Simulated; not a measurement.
Start of a relaxation of (InP)7/(MgS)7 wurtzite (11-20) superlattice on InP (InP and MgS held in this type, which need not be the stable form):

```
CELL_PARAMETERS angstrom
      7.28555     0.00000     0.00000
      0.00000     6.90156     0.00000
      0.00000     0.00000    28.34484
ATOMIC_POSITIONS crystal
  In 0.00000 0.00000 0.00000
  P  0.00000 0.37600 0.00000
  In 0.66667 0.50000 0.00000
  P  0.66667 0.87600 0.00000
  In 0.50000 0.00000 0.07422
  P  0.50000 0.37600 0.07422
  In 0.16667 0.50000 0.07422
  P  0.16667 0.87600 0.07422
  In 0.00000 0.00000 0.14845
  P  0.00000 0.37600 0.14845
  In 0.66667 0.50000 0.14845
  P  0.66667 0.87600 0.14845
  In 0.50000 0.00000 0.22267
  P  0.50000 0.37600 0.22267
  In 0.16667 0.50000 0.22267
  P  0.16667 0.87600 0.22267
  In 0.00000 0.00000 0.29689
  P  0.00000 0.37600 0.29689
  In 0.66667 0.50000 0.29689
  P  0.66667 0.87600 0.29689
  In 0.50000 0.00000 0.37112
  P  0.50000 0.37600 0.37112
  In 0.16667 0.50000 0.37112
  P  0.16667 0.87600 0.37112
  In 0.00000 0.00000 0.44534
  P  0.00000 0.37600 0.44534
  In 0.66667 0.50000 0.44534
  P  0.66667 0.87600 0.44534
  Mg 0.50000 0.00000 0.51677
  S  0.50000 0.37600 0.51677
  Mg 0.16667 0.50000 0.51677
  S  0.16667 0.87600 0.51677
  Mg 0.00000 0.00000 0.58540
  S  0.00000 0.37600 0.58540
  Mg 0.66667 0.50000 0.58540
  S  0.66667 0.87600 0.58540
  Mg 0.50000 0.00000 0.65404
  S  0.50000 0.37600 0.65404
  Mg 0.16667 0.50000 0.65404
  S  0.16667 0.87600 0.65404
  Mg 0.00000 0.00000 0.72267
  S  0.00000 0.37600 0.72267
  Mg 0.66667 0.50000 0.72267
  S  0.66667 0.87600 0.72267
  Mg 0.50000 0.00000 0.79130
  S  0.50000 0.37600 0.79130
  Mg 0.16667 0.50000 0.79130
  S  0.16667 0.87600 0.79130
  Mg 0.00000 0.00000 0.85994
  S  0.00000 0.37600 0.85994
  Mg 0.66667 0.50000 0.85994
  S  0.66667 0.87600 0.85994
  Mg 0.50000 0.00000 0.92857
  S  0.50000 0.37600 0.92857
  Mg 0.16667 0.50000 0.92857
  S  0.16667 0.87600 0.92857
```

Computed with PBE (plane waves to 420 eV, PAW). Scalar-relativistic, without spin–orbit coupling. Its k-point mesh 4×4×1, Fermi–Dirac width 0.01 eV.

Held fixed: cell quantities a, b, angles; free forces relaxed under 0.02 eV/Å.

Task: What does it relax into, and how much energy is released?

Result: The energy falls by 0.419 eV, and the end has space group Pmc2_1, which the start had and the run cannot lower.

```
CELL_PARAMETERS angstrom
      7.28555     0.00000     0.00000
      0.00000     6.90156     0.00000
      0.00000     0.00000    28.40419
ATOMIC_POSITIONS crystal
  In 0.99331 0.99972 0.00358
  P  0.00272 0.37161 0.99858
  In 0.67336 0.49972 0.00358
  P  0.66394 0.87161 0.99858
  In 0.50551 0.98936 0.07401
  P  0.49617 0.36521 0.07458
  In 0.16116 0.48936 0.07401
  P  0.17049 0.86521 0.07458
  In 0.00163 0.99076 0.14855
  P  0.99856 0.36563 0.14872
  In 0.66503 0.49076 0.14855
  P  0.66811 0.86563 0.14872
  In 0.50124 0.99100 0.22267
  P  0.49871 0.36569 0.22267
  In 0.16543 0.49100 0.22267
  P  0.16796 0.86569 0.22267
  In 0.00163 0.99076 0.29679
  P  0.99856 0.36563 0.29662
  In 0.66503 0.49076 0.29679
  P  0.66811 0.86563 0.29662
  In 0.50551 0.98936 0.37133
  P  0.49617 0.36521 0.37076
  In 0.16116 0.48936 0.37133
  P  0.17049 0.86521 0.37076
  In 0.99331 0.99972 0.44176
  P  0.00272 0.37161 0.44676
  In 0.67336 0.49972 0.44176
  P  0.66394 0.87161 0.44676
  Mg 0.49490 0.00936 0.51740
  S  0.49571 0.37813 0.51703
  Mg 0.17177 0.50936 0.51740
  S  0.17096 0.87813 0.51703
  Mg 0.99525 0.01215 0.58540
  S  0.99412 0.38107 0.58593
  Mg 0.67142 0.51215 0.58540
  S  0.67255 0.88107 0.58593
  Mg 0.49820 0.01171 0.65429
  S  0.49315 0.38224 0.65379
  Mg 0.16847 0.51171 0.65429
  S  0.17352 0.88224 0.65379
  Mg 0.99891 0.01142 0.72267
  S  0.99257 0.38201 0.72267
  Mg 0.66775 0.51142 0.72267
  S  0.67410 0.88201 0.72267
  Mg 0.49820 0.01171 0.79105
  S  0.49315 0.38224 0.79155
  Mg 0.16847 0.51171 0.79105
  S  0.17352 0.88224 0.79155
  Mg 0.99525 0.01215 0.85994
  S  0.99412 0.38107 0.85941
  Mg 0.67142 0.51215 0.85994
  S  0.67255 0.88107 0.85941
  Mg 0.49490 0.00936 0.92794
  S  0.49571 0.37813 0.92831
  Mg 0.17177 0.50936 0.92794
  S  0.17096 0.87813 0.92831
```
